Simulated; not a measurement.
Take BeSe in the zinc blende structure (space group F-43m, No. 216; a = 5.1776 Å) as the base. Axes: x, y, z lie along the cube axes.

Calculations: unnamed code, PBE, PAW, cutoff 420 eV, without spin-orbit coupling.

Base values:

```
Property    Result
--------  --------
Pressure  0.01 GPa
```

Modification: biaxial strain −2.50 %, plane normal [111], relaxed out of plane (Cartesian); in-plane vectors clamped, the third vector and the atoms free.

Q: How does this affect the out-of-plane strain?

A: The out-of-plane strain comes out as +0.99 %.

Q: What happens to the pressure?

A: The pressure (mean of the normal stresses, compression positive) goes up by 3.36 GPa to 3.37 GPa.

No phonon test of stability was made.
